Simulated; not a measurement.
Surface energy of the (100) surface of TaP in its 1x1 cell (cut with top plane 2 P + 2 Ta, bottom plane 2 P + 2 Ta), outermost plane spacing 1.67 Å in the ideal cut, worked from total energies, which count from the potentials' own zero.

All values below come from PBE (plane waves to 420 eV, PAW).

Set-up: 28 atoms, P14Ta14, 10.0 Å thick at the start (thin: gaps and levels are the slab's own); mesh 11x4x1; 0.1 eV smearing; dipole correction on; all atoms relaxed; held to the start's symmetry, so lower structures may exist; no spin, no spin-orbit, no U.

```
quantity                                                 value
---------------------------------------------  ---------------
slab, P14Ta14                                  -149644.8086 eV
bulk cell, P2Ta2, on the slab's in-plane mesh   -21379.7076 eV
area of one face                                     38.065 Å²
```

Question: What surface energy follows, as the mean over the slab's two faces?

Answer: the slab holds N = 7 bulk cells, so E(slab) − N·E(bulk) = 13.145 eV. Divided by 2A = 76.13 Å² this is 172.7 meV/Å², and with 1 eV/Å² = 16.02 J/m², γ = 2.77 J/m².
